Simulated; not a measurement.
Consider this model of molten B20Te30. The frame is taken from the liquid, at a set temperature of 1350 K (mean kinetic temperature of the stretch 1440 K), run with the CHGNet potential and a short-range wall. The volume is set by the preparation, not predicted. It is a model cell: composition and starting density were chosen by hand, and all elements were melted together. Levels lie close to the Fermi energy in this frame, and no moments were tried. The stretch lasted under a few ps.

```yaml
crystal:
  lattice:
    - [10.78654, 0.00000, 0.00000]
    - [0.00000, 10.78654, 0.00000]
    - [0.00000, 0.00000, 10.78654]
  atoms:
    - { symbol: B, position: [0.59571, 0.57637, 0.79031] }
    - { symbol: B, position: [0.07884, 0.87417, 0.42666] }
    - { symbol: B, position: [0.17034, 0.47152, 0.02282] }
    - { symbol: B, position: [0.22512, 0.96083, 0.42299] }
    - { symbol: B, position: [0.96494, 0.92500, 0.29441] }
    - { symbol: B, position: [0.45511, 0.00024, 0.97568] }
    - { symbol: B, position: [0.07770, 0.34803, 0.97481] }
    - { symbol: B, position: [0.05214, 0.68490, 0.41459] }
    - { symbol: B, position: [0.97082, 0.16143, 0.18591] }
    - { symbol: B, position: [0.62964, 0.49930, 0.63277] }
    - { symbol: B, position: [0.87122, 0.66847, 0.45174] }
    - { symbol: B, position: [0.09085, 0.48177, 0.88756] }
    - { symbol: B, position: [0.01663, 0.98423, 0.15210] }
    - { symbol: B, position: [0.15206, 0.09886, 0.17080] }
    - { symbol: B, position: [0.34020, 0.95547, 0.53614] }
    - { symbol: B, position: [0.24164, 0.05770, 0.30658] }
    - { symbol: B, position: [0.49552, 0.06156, 0.83253] }
    - { symbol: B, position: [0.70838, 0.59969, 0.91873] }
    - { symbol: B, position: [0.93376, 0.76781, 0.33309] }
    - { symbol: B, position: [0.11354, 0.94868, 0.27625] }
    - { symbol: Te, position: [0.92508, 0.01149, 0.47009] }
    - { symbol: Te, position: [0.11625, 0.52474, 0.50058] }
    - { symbol: Te, position: [0.54564, 0.96747, 0.53311] }
    - { symbol: Te, position: [0.57266, 0.79651, 0.30671] }
    - { symbol: Te, position: [0.76606, 0.76451, 0.58029] }
    - { symbol: Te, position: [0.21932, 0.61258, 0.85571] }
    - { symbol: Te, position: [0.01252, 0.67163, 0.18238] }
    - { symbol: Te, position: [0.42929, 0.47266, 0.35539] }
    - { symbol: Te, position: [0.32983, 0.85906, 0.04006] }
    - { symbol: Te, position: [0.47737, 0.13101, 0.13226] }
    - { symbol: Te, position: [0.25036, 0.53446, 0.16651] }
    - { symbol: Te, position: [0.27827, 0.21429, 0.41518] }
    - { symbol: Te, position: [0.98347, 0.29652, 0.31534] }
    - { symbol: Te, position: [0.74069, 0.56768, 0.33043] }
    - { symbol: Te, position: [0.66914, 0.21031, 0.35867] }
    - { symbol: Te, position: [0.44748, 0.58870, 0.64495] }
    - { symbol: Te, position: [0.74748, 0.68213, 0.08934] }
    - { symbol: Te, position: [0.05062, 0.29560, 0.76835] }
    - { symbol: Te, position: [0.36260, 0.16000, 0.72589] }
    - { symbol: Te, position: [0.64197, 0.92778, 0.82924] }
    - { symbol: Te, position: [0.54048, 0.49395, 0.96240] }
    - { symbol: Te, position: [0.01442, 0.94446, 0.95595] }
    - { symbol: Te, position: [0.22480, 0.22747, 0.03133] }
    - { symbol: Te, position: [0.68392, 0.31591, 0.58462] }
    - { symbol: Te, position: [0.32094, 0.78924, 0.40492] }
    - { symbol: Te, position: [0.23314, 0.93244, 0.72354] }
    - { symbol: Te, position: [0.79609, 0.04209, 0.15537] }
    - { symbol: Te, position: [0.89277, 0.53327, 0.85036] }
    - { symbol: Te, position: [0.89017, 0.34528, 0.05475] }
    - { symbol: Te, position: [0.67692, 0.19844, 0.86217] }
```

These are PBE-D3(BJ), scalar-relativistic without spin-orbit coupling, PAW (unnamed code default set, large-core Te) (plane waves to 420 eV) values and carry that method's errors. Sampling: one k-point at (1/4, 1/4, 1/4); Fermi-Dirac width 0.1 eV; no spin polarisation. One k-point is coarse where levels lie close to the Fermi energy, as here: forces can move by some tenths of an eV/Å on a denser mesh.

Question: What static pressure (without the ions' kinetic part) does the frame have on this sampling and cutoff?

Answer: 1.37 GPa

Question: Predict the force on each atom.

Answer: 
```json
[
 {"atom": "B1", "Fx": "1.51", "Fy": "-0.42", "Fz": "-0.99"},
 {"atom": "B2", "Fx": "0.05", "Fy": "-0.68", "Fz": "-1.66"},
 {"atom": "B3", "Fx": "-1.67", "Fy": "-1.91", "Fz": "-4.26"},
 {"atom": "B4", "Fx": "-0.93", "Fy": "0.41", "Fz": "-0.36"},
 {"atom": "B5", "Fx": "-1.22", "Fy": "-1.82", "Fz": "0.76"},
 {"atom": "B6", "Fx": "0.04", "Fy": "0.39", "Fz": "-0.44"},
 {"atom": "B7", "Fx": "-0.82", "Fy": "0.10", "Fz": "-0.40"},
 {"atom": "B8", "Fx": "-1.38", "Fy": "2.00", "Fz": "0.38"},
 {"atom": "B9", "Fx": "0.25", "Fy": "-2.14", "Fz": "-1.89"},
 {"atom": "B10", "Fx": "-0.62", "Fy": "1.14", "Fz": "1.51"},
 {"atom": "B11", "Fx": "1.28", "Fy": "0.47", "Fz": "-1.77"},
 {"atom": "B12", "Fx": "-1.32", "Fy": "-1.63", "Fz": "-0.03"},
 {"atom": "B13", "Fx": "0.91", "Fy": "1.74", "Fz": "0.53"},
 {"atom": "B14", "Fx": "-1.51", "Fy": "-1.27", "Fz": "1.96"},
 {"atom": "B15", "Fx": "-0.81", "Fy": "-0.48", "Fz": "0.62"},
 {"atom": "B16", "Fx": "-1.63", "Fy": "0.46", "Fz": "-2.53"},
 {"atom": "B17", "Fx": "-0.09", "Fy": "0.58", "Fz": "1.80"},
 {"atom": "B18", "Fx": "-0.92", "Fy": "-0.10", "Fz": "-1.64"},
 {"atom": "B19", "Fx": "0.99", "Fy": "0.68", "Fz": "1.95"},
 {"atom": "B20", "Fx": "2.28", "Fy": "1.61", "Fz": "0.24"},
 {"atom": "Te21", "Fx": "-0.50", "Fy": "0.52", "Fz": "1.76"},
 {"atom": "Te22", "Fx": "0.09", "Fy": "0.09", "Fz": "0.58"},
 {"atom": "Te23", "Fx": "-0.35", "Fy": "0.62", "Fz": "-0.64"},
 {"atom": "Te24", "Fx": "-0.59", "Fy": "0.44", "Fz": "-0.06"},
 {"atom": "Te25", "Fx": "0.10", "Fy": "0.04", "Fz": "1.27"},
 {"atom": "Te26", "Fx": "1.90", "Fy": "1.65", "Fz": "-0.77"},
 {"atom": "Te27", "Fx": "0.66", "Fy": "-0.89", "Fz": "-1.76"},
 {"atom": "Te28", "Fx": "-0.17", "Fy": "-0.68", "Fz": "0.18"},
 {"atom": "Te29", "Fx": "0.00", "Fy": "0.16", "Fz": "-0.44"},
 {"atom": "Te30", "Fx": "0.95", "Fy": "-0.34", "Fz": "0.43"},
 {"atom": "Te31", "Fx": "2.41", "Fy": "2.16", "Fz": "4.11"},
 {"atom": "Te32", "Fx": "0.38", "Fy": "1.09", "Fz": "0.77"},
 {"atom": "Te33", "Fx": "0.02", "Fy": "1.45", "Fz": "1.42"},
 {"atom": "Te34", "Fx": "-0.05", "Fy": "-1.25", "Fz": "0.91"},
 {"atom": "Te35", "Fx": "-0.39", "Fy": "-0.48", "Fz": "-1.40"},
 {"atom": "Te36", "Fx": "0.05", "Fy": "0.64", "Fz": "-0.41"},
 {"atom": "Te37", "Fx": "0.05", "Fy": "2.03", "Fz": "0.16"},
 {"atom": "Te38", "Fx": "0.01", "Fy": "0.41", "Fz": "0.14"},
 {"atom": "Te39", "Fx": "-0.27", "Fy": "0.19", "Fz": "-0.26"},
 {"atom": "Te40", "Fx": "0.75", "Fy": "-0.41", "Fz": "0.25"},
 {"atom": "Te41", "Fx": "-0.87", "Fy": "-1.61", "Fz": "0.85"},
 {"atom": "Te42", "Fx": "-0.36", "Fy": "-0.55", "Fz": "-0.32"},
 {"atom": "Te43", "Fx": "1.26", "Fy": "-0.87", "Fz": "-0.08"},
 {"atom": "Te44", "Fx": "0.66", "Fy": "0.30", "Fz": "1.46"},
 {"atom": "Te45", "Fx": "0.86", "Fy": "-2.75", "Fz": "-0.53"},
 {"atom": "Te46", "Fx": "0.55", "Fy": "0.09", "Fz": "-0.55"},
 {"atom": "Te47", "Fx": "-0.16", "Fy": "-0.11", "Fz": "-0.30"},
 {"atom": "Te48", "Fx": "-0.79", "Fy": "0.16", "Fz": "-1.94"},
 {"atom": "Te49", "Fx": "0.06", "Fy": "-0.60", "Fz": "1.04"},
 {"atom": "Te50", "Fx": "-0.63", "Fy": "-0.61", "Fz": "0.34"}
]
```
(forces in eV/Å)
